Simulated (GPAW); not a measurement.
A relaxation of the atoms of zincblende BAs (R3m once one atom is moved, 2 atoms in the cell) with GPAW.

Method of the run: PBE, GPAW PAW datasets PBE (gpaw-data 1.0.1) (plane waves; GPAW).

The change in words: one atom moved by 0.15 angstrom; a relaxation by LBFGS to 0.001 eV/Å in place of the single point. Reference geometry:
```yaml
crystal:
  lattice:
    - [0.00000, 2.38283, 2.38283]
    - [2.38283, 0.00000, 2.38283]
    - [2.38283, 2.38283, 0.00000]
  atoms:
    - { symbol: B, position: [0.00000, 0.00000, 0.00000] }
    - { symbol: As, position: [0.25000, 0.25000, 0.25000] }
```

Reference input (self-consistent single point, DFT PBE, plane waves, GPAW PAW datasets PBE (gpaw-data 1.0.1)): mode = pw; ecut = 950 eV; xc = PBE; kpts = 8 8 8; mesh shift (steps) = 0 0 0; occupations.name = fermi-dirac; occupations.width = 0.02 eV; nbands = -4; convergence.density = 1e-05 e/electron; convergence.bands = -2; symmetry.symmorphic = false; symmetry.tolerance = 0.0005. This run's input differs from it in these lines:

```diff
@@ -1,2 +1,3 @@
 from ase import Atoms
+from ase.optimize import LBFGS
 from ase.units import GPa
@@ -8,3 +9,3 @@
                     [2.382830, 2.382830, 0.000000]],
-              scaled_positions=[[0.000000, 0.000000, 0.000000],
+              scaled_positions=[[0.018172, 0.018172, 0.018172],
                                 [0.250000, 0.250000, 0.250000]],
@@ -24,2 +25,8 @@
 
+opt = LBFGS(atoms, logfile='-')
+converged = opt.run(fmax=0.001, steps=40)
+print('Relaxation converged:', converged)
+print('Cell:', atoms.cell.cellpar().round(4))
+print(atoms.get_scaled_positions().round(5))
+
 energy = atoms.get_potential_energy()
```

Log, with long lists cut:

```
     iter     time        total  log10-change:
                         energy   eigst   dens
iter:   1 --:--:--   -11.772969   +0.67
iter:   2 --:--:--   -11.654360   -0.64  -0.71
iter:   3 --:--:--   -11.191017   -0.74  -0.75
iter:   4 --:--:--   -11.186171   -2.20  -1.22
iter:   5 --:--:--   -11.179913   -2.14  -1.29
iter:   6 --:--:--   -11.180383   -2.81  -1.85
iter:   7 --:--:--   -11.176596c  -2.92  -1.82
iter:   8 --:--:--   -11.176029   -4.13  -2.25
iter:   9 --:--:--   -11.176023c  -5.54  -3.08
iter:  10 --:--:--   -11.176011c  -5.33  -3.08
iter:  11 --:--:--   -11.176011c  -6.56  -3.79
iter:  12 --:--:--   -11.176011c  -7.71c -4.20
iter:  13 --:--:--   -11.176011c  -8.05c -4.27
iter:  14 --:--:--   -11.176011c  -9.01c -4.51
iter:  15 --:--:--   -11.176011c  -8.45c -4.55
iter:  16 --:--:--   -11.176011c  -8.94c -4.82
iter:  17 --:--:--   -11.176011c -10.68c -5.29c
Converged after 17 iterations.

Dipole moment: (-5.571642, -5.571642, -5.571642) |e|*Ang

Energy contributions relative to reference atoms: (reference = -62172.463167)

Kinetic:        +22.127070
Potential:      -19.345080
External:        +0.000000
XC:             -13.954665
Entropy (-ST):   -0.000000
Local:           -0.003336
SIC:             +0.000000
--------------------------
Free energy:    -11.176011
Extrapolated:   -11.176011

Showing only first 2 kpts
 Kpt  Band  Eigenvalues  Occupancy
  0     2      8.70862    1.99985
  0     3      8.70862    1.99985
  0     4     10.82535    0.00000
  0     5     10.82535    0.00000

  1     2      5.49865    2.00000
  1     3      7.33405    2.00000
  1     4     11.45166    0.00000
  1     5     12.28641    0.00000

Fermi level: 8.89823

Gap: 0.405 eV
Transition (v -> c):
   [... lines left out ...]
Direct gap: 2.117 eV
Atomic positions and initial magnetic moments
Free energy:    -11.373066
Fermi level: 8.83826
Gap: 0.933 eV
Direct gap: 2.873 eV
Atomic positions and initial magnetic moments
Free energy:    -11.401620
Fermi level: 8.83826
Gap: 1.142 eV
   [... lines left out ...]

LBFGS:    4 --:--:--      -11.402721        0.000727
Relaxation converged: True
Cell: [ 3.3698  3.3698  3.3698 60.     60.     60.    ]
[[0.00909 0.00909 0.00909]
 [0.25908 0.25908 0.25908]]
Energy (eV): -11.402721
Stress tensor:
    -0.027326    -0.000006    -0.000006
    -0.000006    -0.027326    -0.000006
    -0.000006    -0.000006    -0.027326
Stress (GPa, Voigt): [-4.3781e+00 -4.3781e+00 -4.3781e+00 -1.0000e-03 -1.0000e-03 -1.0000e-03]
```

The run converged. GPAW prints stress with tension positive. 

Summary of the result:
Free energy E − TS (from the program's reference atoms): -11.4027 eV
Top of the valence band (on the code's own zero): 8.07 eV
Gap on the k-point mesh: 1.19 eV
Relaxation steps: 4

The cell was held fixed, so a stress of -4.38 GPa remains: the cell is under compression at this level.

The starting cell has typed, rounded lattice constants, without a prior relaxation at this level. Its lattice was rescaled by up to half a per cent. For this run, on top of that: one atom moved by 0.15 angstrom. The relaxation brings the atoms back to the zincblende arrangement, with both shifted together along the cell's diagonal.

Cost on one core of a shared machine: roughly 70 s.
